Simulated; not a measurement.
Start from ZnSe in the zinc blende structure (space group F-43m, No. 216; a = 5.733 Å). Axes: x, y, z lie along the cube axes.

Level of theory: PBE (plane waves to 420 eV, PAW, without spin-orbit coupling), earlier PAW set.

For the base:

The shortest interatomic distance is 2.482 Å.

It is then changed as follows: a free-standing slab of 7 layers (14 atoms, 2 a layer) is cut normal to [110], with 15 Å of vacuum and the in-plane cell held at bulk.

What happens to the excess energy per area of both faces?

The excess energy per area of both faces (slab less bulk energy over the cell's area: twice a surface energy) is 0.63 J/m².

Predict the new change of the spacing d12 from its bulk value of 2.027 Å.

The change of the spacing d12 from its bulk value of 2.027 Å is -9.9 %.

How does this affect the shortest interatomic distance?

The shortest interatomic distance decreases by 0.070 Å to 2.412 Å.

Slab and bulk use different k-meshes, which limits the precision of the excess energy. Stability against distortions was not tested.

The program is a first-principles code.
